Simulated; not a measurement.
# (CdS)11/(CdSe)1 zinc blende (110) superlattice on CdS (CdS and CdSe held in this type, which need not be the stable form)

A (110) superlattice of 11 layers of CdS and 1 of CdSe (both in the zinc blende type), in-plane lattice that of CdS; the cell holds Cd12S11Se1 (CdS and CdSe held in this type, which need not be the stable form).

Method: PBE (plane waves to 420 eV, PAW). No spin–orbit coupling; PBE gaps are too small against experiment. Its k-point mesh 6×4×1, Fermi–Dirac width 0.01 eV.

- period: 25.33 Å
- in-plane lattice vector: 4.190 Å
- strain of bulk CdSe held on this lattice, in plane and along the normal: -4.36 %, then +4.48 %
- PBE gap of the superlattice over the mesh and listed points off it: 0.84 eV

```xyz
24
Lattice="4.1902 0.0000 0.0000 0.0000 5.9253 0.0000 0.0000 0.0000 25.3349" Properties=species:S:1:pos:R:3 pbc="T T T"
Cd     0.0000     0.0084     0.0381
S      2.0951     1.4811     0.0018
Cd     2.0951     2.9690     2.0922
S      0.0000     4.4459     2.1187
Cd     0.0000     0.0085     4.2088
S      2.0951     1.4898     4.1945
Cd     2.0951     2.9674     6.2935
S      0.0000     4.4491     6.3000
Cd     0.0000     0.0057     8.3944
S      2.0951     1.4875     8.3914
Cd     2.0951     2.9673    10.4886
S      0.0000     4.4489    10.4886
Cd     0.0000     0.0057    12.5829
S      2.0951     1.4875    12.5859
Cd     2.0951     2.9674    14.6838
S      0.0000     4.4491    14.6773
Cd     0.0000     0.0085    16.7685
S      2.0951     1.4898    16.7828
Cd     2.0951     2.9690    18.8851
S      0.0000     4.4459    18.8586
Cd     0.0000     0.0084    20.9392
S      2.0951     1.4811    20.9755
Cd     2.0951     2.8332    23.1561
Se     0.0000     4.4533    23.1561
```
